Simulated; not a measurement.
Take KBr in the rock salt structure (space group Fm-3m, No. 225; a = 6.705 Å) as the base. Axes: x, y, z lie along the cube axes.

All numbers come from PBE/PAW, without spin-orbit coupling.

Base values:

```
Property    Value
--------  -------
Band gap  4.31 eV
```

Now apply this change: biaxial strain −0.50 %, plane normal [001], relaxed out of plane (Cartesian); in-plane vectors clamped, the third vector and the atoms free.

Predict the new energy relative to the base, band gap and out-of-plane strain.

The energy stays essentially unchanged; the band gap rises by 0.02 eV to 4.33 eV; the out-of-plane strain amounts to +0.17 %.

No phonon test of stability was made.
